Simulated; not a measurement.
Consider a (111) superlattice of 4 double layers of AlSb and 5 of InAs (both in the zinc blende type), in-plane lattice that of AlSb; the cell holds Al4Sb4In5As5.

All values below come from PBE (plane waves to 420 eV, PAW). Scalar-relativistic, without spin–orbit coupling; with elements this heavy it can move edges by tenths of an eV. Its k-point mesh 9×9×1, Fermi–Dirac width 0.01 eV.

**Question.** Predict its period and gap.

**Answer.** 
- period = 32.20 Å
- in-plane lattice vector = 4.402 Å
- strain of bulk InAs held on this lattice, in plane and along the normal = +0.62 %, then -0.37 %
- PBE gap of the superlattice over the mesh and listed points off it = under 0.05 eV, a closing that PBE's small gaps can cause
- slope of the mean potential energy in AlSb (along the normal, counted in the direction from cation to anion of the bonds parallel to it; the same for InAs) = -0.4 MV/cm × e
- slope of the mean potential energy in InAs = +0.5 MV/cm × e
